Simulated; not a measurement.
SiC (zinc blende, 3C), {100} plane, cut in the gap of 1.09 Å between C and Si layers, slip along 1/2<110> (one of the two unlike <110> directions of this polar plane). One fault in a tilted cell, atoms relaxed along the normal alone, height held. The relaxation kept the symmetry of its start, so a lower minimum of less symmetry isn't excluded. Γ-centred 8×8×2 mesh, Fermi-Dirac smearing of 0.05 eV. On the geometry relaxed with PBE (plane waves, PAW), PBE's highest fault energy of the shifts 1/6, 1/3, 1/2 and 2/3 is 6.97 J/m². No spin-orbit coupling.

Task: What does r2SCAN give on the same geometry, and which way does PBE differ? What does the single point cost against one with a GGA (PBEsol)?

Result: 7.67 J/m²: PBE lies below it by 9 %. The others differ from it by -9 % (LDA), -11 % (PBEsol). A single point costs under twice PBEsol's. r2SCAN is a yardstick, not the exact value, and runs at PBE's lattice, where the bulk stands at -7.5 GPa in LDA, -3.4 GPa in PBEsol, -3.6 GPa in r2SCAN.
